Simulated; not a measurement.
Surface: cubic HfO2(111), 2x2 cell, 3 O-Hf-O trilayers, lowest trilayer fixed; cell 7.2 x 7.2 Å at 60°; two cation sites carry OH and two anion sites H; about 9 Å thick over the host's atoms, 12 atoms held. All values below come from PBE-D3(BJ) (plane waves to 420 eV, PAW). k mesh 2 x 2 x 1. The slab states were run without spin polarisation. No spin-orbit coupling. Slab thickness, cell and mesh are as stated and are not converged limits. Energies are static: no zero-point or thermal part. Each state was relaxed from one prepared geometry.

One BCl3 a cell is brought to cubic HfO2(111) with two OH and two H. Relaxed result near the molecule:

```csv
atom,x (Å),y (Å),z (Å)
O(2),3.239,4.103,8.778
O(36),7.527,6.551,9.674
H(37),6.934,6.419,10.437
O(38),5.305,3.186,10.399
H(39),5.950,2.566,10.792
H(41),3.044,4.110,9.760
B(a0),4.720,3.982,11.523
Cl(a1),5.652,3.608,13.033
Cl(a2),2.889,3.539,11.688
Cl(a3),4.796,5.805,11.060
```

Q: What is the adsorption energy against the free BCl3 and the slab before, and how much of it is dispersion?

A: -1.21 eV (negative: bound); the D3 term gives -0.58 eV of it. Bonds to the surface: O(38)-B(a0) 1.50 Å.

The cubic phase is not the stable one at low temperature (that is monoclinic); the slab is cut from it, its cell and bottom layer are held, and the free layers may rumple.
